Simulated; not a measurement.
**Planar faults of HgTe**

In-plane lattice held at the perfect crystal's; energies per fault against the perfect crystal. Materials are held in the type named, stable or not.

The numbers are results of PBE (plane waves to 420 eV, PAW), not measurements. Spin–orbit coupling is left out; with elements this heavy it can move edges by tenths of an eV.

```json
[
 {"fault": "extrinsic fault in 3C", "layers in the cell": "10", "energy (mJ/m²)": "30", "excess height (Å)": "+0.03"},
 {"fault": "intrinsic fault in 3C", "layers in the cell": "8", "energy (mJ/m²)": "29", "excess height (Å)": "+0.03"}
]
```
